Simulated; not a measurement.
The (210) surface of rock-salt ZrC in its 1x1 cell (cut with top plane C + Zr, bottom plane C + Zr), outermost plane spacing 1.05 Å in the ideal cut

Calculation: PBE (plane waves to 420 eV, PAW).

Model: 22-atom slab, C11Zr11, 10.5 Å thick at the start, 9x7x1 mesh, Fermi-Dirac 0.1 eV, dipole correction, all atoms relaxed; held to the part of the start's symmetry that mesh and held atoms allow; no spin, no spin-orbit, no U.

```yaml
surface energy (mean of both faces): 2.42 J/m^2
surface_energy_before_relaxation: 2.85 J/m²
work_function_of_the_top_face: 3.58 eV
energy_released_by_relaxation: 1.35 eV
cost: around 22 core-minutes (rough)
```
